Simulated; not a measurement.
L1₂ (Cu3Au-type) Pd3Fe was calculated with revPBE (plane waves, PAW).

The input as run:

Input:
```yaml
crystal:
  lattice:
    - [3.915734157, 0.0, 0.0]
    - [0.0, 3.915734157, 0.0]
    - [0.0, 0.0, 3.915734157]
  atoms:
    - { symbol: Fe, position: [0.0, 0.0, 0.0], spin: 3.0 }
    - { symbol: Pd, position: [0.0, 0.5, 0.5], spin: 0.0 }
    - { symbol: Pd, position: [0.5, 0.0, 0.5], spin: 0.0 }
    - { symbol: Pd, position: [0.5, 0.5, 0.0], spin: 0.0 }
basis:
  ecutwfc: 520
  ecutrho_ratio: 4
  xc_grid: 2
kpoints:
  mp_grid: { grid: [14, 14, 14] }
hamiltonian:
  xc: revpbe
  dispersion: none
  pseudopotentials: { kind: paw }
scf:
  occupations: { method: fermi_dirac, width: 0.05 }
  convergence: { dr2_threshold: 0.0000000004 }
output:
  forces: true
  stress: true
  eigenvalues: true
magnetization:
  spin_polarized: true
```

From the output:

```
Crystal: 4 atoms, lattice volume = 60.040 Å³
Basis set: ecut = 520 eV, 1647 PW (Γ), exchange–correlation on 60×60×60 points (8 copies of the dense FFT grid, shifted against one another)
Bands: 44, of which v1, the nominal top of the filled ones, is band 35 counted from 1 (34 counted from 0)
Symmetry: 48 space group operations
Space group: Pm-3m (ITA 221), of the structure as read, at distance tolerance 3.9e-5 Å
k-points: 120 of 2744
Initial density: superposition of atomic densities (chi_scale 0.1, normalization cell)
Functional: x = revpbe(κ = 1.245, μ = 0.2195149727645171), c = pbe(β = 0.06672455060314922)
spin=Collinear: Kerker preconditioning applied to the charge; magnetization (m = ρ↑ − ρ↓) channel mixes plain (no charge-response kernel on spin).
SCF 1 converged in 16 iterations: F = -25419.425278 eV  dr2 = 8.57e-11
SCF converged after 16 iterations
Magnetization: 4.3028 μB (37.1514 up, 32.8486 down)
Free energy (F): -25419.425278 eV
Internal energy: -25419.400960 eV  (E = F + TS)
E sigma→0 (E₀):  -25419.413119 eV
Fermi energy:    18.289169 eV
--- Forces (eV/Å), atoms counted from 1 ---
  atom   1  Fe    -0.00000000     0.00000000     0.00000000
  atom   2  Pd     0.00000000    -0.00000000    -0.00000000
  atom   3  Pd    -0.00000000    -0.00000000    -0.00000000
  atom   4  Pd     0.00000000     0.00000000    -0.00000000
--- Stress (GPa, compression-positive) ---
       -0.000172       0.000000       0.000000
        0.000000      -0.000172       0.000000
        0.000000       0.000000      -0.000172
  P = ⅓ Tr σ = -0.0002 GPa (-0.002 kbar)
```

The PAW data were made under PBE.

The program is a quantum-chemistry and plane-wave code.
